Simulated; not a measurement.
Take HgSe in the zinc blende structure (space group F-43m, No. 216; a = 6.1333 Å) as the base. Axes: x, y, z lie along the cube axes.

Calculations: plane-wave PAW DFT at the PBEsol level (unnamed code 420 eV), no spin-orbit coupling.

For the base:

```
Property                        Result
-----------------------------  -------
Pressure                       0.0 GPa
Shortest interatomic distance  2.656 Å
```

Perturbation: uniaxial strain ε_yy = −5.02 %, all other strain components held at zero, atoms relaxed at fixed cell.

**Question.** What happens to the pressure, energy relative to the base and shortest interatomic distance?

**Answer.** The pressure (mean of the normal stresses, compression positive) goes from zero to 2.9 GPa; the energy grows by 15 meV/atom; the shortest interatomic distance shrinks by 0.044 Å (2.656 Å → 2.612 Å).

Spin-orbit coupling, missing from the scalar runs, can matter with Hg. The unstrained base has no gap at this level: its band edges touch at Γ. No phonon test of stability was made. The final runs are not spin-polarised.
